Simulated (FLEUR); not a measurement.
## Short convergence ladders for ZnS (R3m, 2 atoms in the cell)

```
CELL_PARAMETERS angstrom
      0.00000     2.71853     2.71853
      2.71853     0.00000     2.71853
      2.71853     2.71853     0.00000
ATOMIC_POSITIONS crystal
  Zn 0.00531 0.00531 0.00531
  S  0.25000 0.25000 0.25000
```

Base method: PBE, all-electron FLAPW (FLEUR), scalar-relativistic valence run with FLEUR.

Base settings: Kmax = 4.1 1/bohr; GmaxXC = 14.3 1/bohr; xcFunctional = pbe; jspins = 1; l_soc = F; mode = hist; fermiSmearingEnergy = 0.00073499 Htr; mesh (inpgen div1-3) = 3 3 3; inpgen gamma flag = false; Gmax = 14.3 1/bohr.

**The density cutoff**

Moved along: GmaxXC.

The mesh stays at the base's, so the ladder's end is converged at best in this setting alone.

Only quantities that move along the ladder and can be compared are tabulated; the gap is left out on so coarse a mesh.

These are the values that this program gave, and no reference: the default basis lacks the next d shell.

```csv
Gmax,free energy less the last step's (meV/atom)
8.2 1/bohr,10.81
9.2 1/bohr,0.53
10 1/bohr,-2.79
11.6 1/bohr,0.67
13 1/bohr,-0.05
14.2 1/bohr,-0.12
14.3 1/bohr,-0.12
16.4 1/bohr,0.00
```

Coarsest Gmax that holds the free energy within 2 meV/atom of the last step, with all finer ones: 11.6 1/bohr; the step before is off by 2.8 meV/atom.

**The setting Gmax**

Moved along: GmaxXC.

The mesh stays at the base's, so the ladder's end is converged at best in this setting alone.

Only quantities that move along the ladder and can be compared are tabulated; the gap is left out on so coarse a mesh.

These are the values that this program gave, and no reference: the default basis lacks the next d shell.

```csv
Gmax,free energy less the last step's (meV/atom)
9 1/bohr,1.27
10.2 1/bohr,-2.14
12.3 1/bohr,0.41
14.3 1/bohr,-0.10
18.4 1/bohr,-0.01
20.5 1/bohr,0.00
```

Coarsest Gmax that holds the free energy within 0.5 meV/atom of the last step, with all finer ones: 12.3 1/bohr; the step before is off by 2.1 meV/atom.

On the base run: the starting cell has typed, rounded lattice constants, without a prior relaxation at this level. Its lattice was rescaled by up to half a per cent. One atom was moved a little off its site on purpose. Values depend on the basis (sphere radii, cutoffs, local orbitals), which need not be converged.
